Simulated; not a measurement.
Functionals compared on N on the 1x1 (111) surface of fcc Au (the real clean face reconstructs), one in a 2x2 cell, started at the site 'bridge Au-Au (span 2.9 Å)', in the program (plane waves, PAW). The structure was relaxed with PBE; the other rows are single points on it, each with its references at the same level. Cutoff 420 eV (500 eV for r2SCAN).

Model: 17-atom slab, 7.2 Å thick at the start under the adsorbate (thin: gaps and levels are the slab's own), 6x6x1 mesh, Fermi-Dirac 0.1 eV, dipole correction, 8 atoms held, the rest relaxed; held to the start's symmetry, so lower structures may exist; spin-polarised, no spin-orbit, no U, no dispersion correction. The starting moment vanished. At the end it is bonded to 3 Au. In PBE it is, or lies within 0.03 eV of, the lowest of the starts that converged. These notes are the PBE run's. r2SCAN: The program's check for a lower electronic state was not made. Adsorption energies are against ½ N2(g). A negative adsorption energy means that the adsorbate is more stable on the surface than in its reference.

| functional | adsorption energy (eV) | work function of the top face (eV) | change of the work function (eV) | magnetic moment of the cell (μB) | rough cost of the single point |
|---|---|---|---|---|---|
| PBE | 2.55 | 5.76 | 0.64 | 0.00 | – |
| RPBE | 2.84 | 5.60 | 0.66 | 0.00 | roughly 12 core-minutes |
| r2SCAN | 2.55 | 5.87 | 0.73 | 0.00 | about 27 core-minutes (a rough figure) |

The program is an electronic-structure code.
